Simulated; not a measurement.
Cell and atoms of amorphous Si18O47B4P2: The frame is taken from the quench, at a set temperature of 300 K (mean kinetic temperature of the stretch 358 K), run with the CHGNet potential and a short-range wall. O atoms were pushed apart under 1.9 Å during the dynamics, to hinder bonds among them. The volume is set by the preparation, not predicted. It is a model cell: composition and starting density were chosen by hand, and all elements were melted together. The stretch lasted under a few ps.

```yaml
crystal:
  lattice:
    - [10.16714, 0.00000, 0.00000]
    - [0.00000, 10.16714, 0.00000]
    - [0.00000, 0.00000, 10.16714]
  atoms:
    - { symbol: Si, position: [0.70686, 0.71613, 0.33782] }
    - { symbol: Si, position: [0.07154, 0.04410, 0.40310] }
    - { symbol: Si, position: [0.33222, 0.93091, 0.91364] }
    - { symbol: Si, position: [0.57178, 0.32464, 0.92491] }
    - { symbol: Si, position: [0.32755, 0.40889, 0.06593] }
    - { symbol: Si, position: [0.06474, 0.47889, 0.94770] }
    - { symbol: Si, position: [0.96381, 0.20247, 0.62947] }
    - { symbol: Si, position: [0.06292, 0.90784, 0.99787] }
    - { symbol: Si, position: [0.69049, 0.58648, 0.87399] }
    - { symbol: Si, position: [0.81671, 0.16752, 0.40746] }
    - { symbol: Si, position: [0.05952, 0.48995, 0.64195] }
    - { symbol: Si, position: [0.32683, 0.39884, 0.51383] }
    - { symbol: Si, position: [0.86796, 0.69285, 0.08330] }
    - { symbol: Si, position: [0.51561, 0.09230, 0.10615] }
    - { symbol: Si, position: [0.75264, 0.72167, 0.63339] }
    - { symbol: Si, position: [0.02348, 0.78112, 0.55123] }
    - { symbol: Si, position: [0.49084, 0.53133, 0.29910] }
    - { symbol: Si, position: [0.28772, 0.19875, 0.26966] }
    - { symbol: O, position: [0.82374, 0.14164, 0.56628] }
    - { symbol: O, position: [0.40250, 0.52046, 0.43531] }
    - { symbol: O, position: [0.95895, 0.36552, 0.62175] }
    - { symbol: O, position: [0.77219, 0.59621, 0.73205] }
    - { symbol: O, position: [0.07945, 0.12758, 0.53475] }
    - { symbol: O, position: [0.53825, 0.62589, 0.83216] }
    - { symbol: O, position: [0.29994, 0.28395, 0.40582] }
    - { symbol: O, position: [0.71256, 0.87650, 0.33849] }
    - { symbol: O, position: [0.22003, 0.88098, 0.02312] }
    - { symbol: O, position: [0.60476, 0.42696, 0.32132] }
    - { symbol: O, position: [0.73288, 0.66583, 0.48453] }
    - { symbol: O, position: [0.05202, 0.53329, 0.79468] }
    - { symbol: O, position: [0.55210, 0.68342, 0.30202] }
    - { symbol: O, position: [0.68562, 0.11230, 0.33174] }
    - { symbol: O, position: [0.75089, 0.69708, 0.97526] }
    - { symbol: O, position: [0.80958, 0.32487, 0.38285] }
    - { symbol: O, position: [0.95834, 0.82549, 0.09256] }
    - { symbol: O, position: [0.88241, 0.82169, 0.61781] }
    - { symbol: O, position: [0.42217, 0.04365, 0.98554] }
    - { symbol: O, position: [0.04148, 0.32179, 0.96092] }
    - { symbol: O, position: [0.59466, 0.21815, 0.04868] }
    - { symbol: O, position: [0.18307, 0.08455, 0.29938] }
    - { symbol: O, position: [0.60185, 0.28335, 0.77255] }
    - { symbol: O, position: [0.41717, 0.82872, 0.82007] }
    - { symbol: O, position: [0.42039, 0.50576, 0.15907] }
    - { symbol: O, position: [0.04908, 0.88092, 0.42938] }
    - { symbol: O, position: [0.03732, 0.07521, 0.00591] }
    - { symbol: O, position: [0.03422, 0.61844, 0.53493] }
    - { symbol: O, position: [0.61827, 0.79425, 0.68850] }
    - { symbol: O, position: [0.82165, 0.20359, 0.94457] }
    - { symbol: O, position: [0.41640, 0.12474, 0.22225] }
    - { symbol: O, position: [0.20076, 0.43976, 0.59922] }
    - { symbol: O, position: [0.14353, 0.82467, 0.64499] }
    - { symbol: O, position: [0.41790, 0.36472, 0.94378] }
    - { symbol: O, position: [0.99182, 0.17239, 0.77628] }
    - { symbol: O, position: [0.68626, 0.44671, 0.94645] }
    - { symbol: O, position: [0.03134, 0.87217, 0.84613] }
    - { symbol: O, position: [0.41772, 0.33098, 0.62447] }
    - { symbol: O, position: [0.54624, 0.11988, 0.59498] }
    - { symbol: O, position: [0.25278, 0.29653, 0.15262] }
    - { symbol: O, position: [0.81676, 0.65473, 0.22864] }
    - { symbol: O, position: [0.94097, 0.09994, 0.33109] }
    - { symbol: O, position: [0.64787, 0.34933, 0.54683] }
    - { symbol: O, position: [0.61816, 0.98088, 0.15324] }
    - { symbol: O, position: [0.21165, 0.50691, 0.00982] }
    - { symbol: O, position: [0.95860, 0.56350, 0.03376] }
    - { symbol: O, position: [0.22958, 0.98685, 0.79409] }
    - { symbol: B, position: [0.52262, 0.75349, 0.78257] }
    - { symbol: B, position: [0.68323, 0.36849, 0.41508] }
    - { symbol: B, position: [0.13326, 0.90507, 0.75583] }
    - { symbol: B, position: [0.66819, 0.98579, 0.27550] }
    - { symbol: P, position: [0.54868, 0.25586, 0.63052] }
    - { symbol: P, position: [0.96088, 0.19317, 0.92419] }
```

Calculation: PBE, scalar-relativistic without spin-orbit coupling (plane waves to 420 eV, PAW). Sampling: the zone centre alone; Fermi-Dirac width 0.02 eV; no spin polarisation.

Task: What static pressure (without the ions' kinetic part) does the frame have on this sampling and cutoff?

Result: 0.66 GPa

Task: Which atoms bear the largest forces, and how large is the r.m.s. force component?

Result: Si7 (3.76 eV/Å along [-0.16, 0.16, -0.97]), O23 (3.31 eV/Å along [-0.04, 0.43, 0.90]), P71 (2.91 eV/Å along [0.59, -0.41, 0.69]), Si4 (2.63 eV/Å along [0.81, -0.01, 0.58]), P70 (2.51 eV/Å along [0.76, 0.65, -0.03]), B68 (2.50 eV/Å along [-0.31, -0.95, -0.04]), Si2 (2.45 eV/Å along [-0.47, -0.81, -0.34]), O53 (2.40 eV/Å along [0.58, -0.64, 0.50]). The r.m.s. component is 0.97 eV/Å.
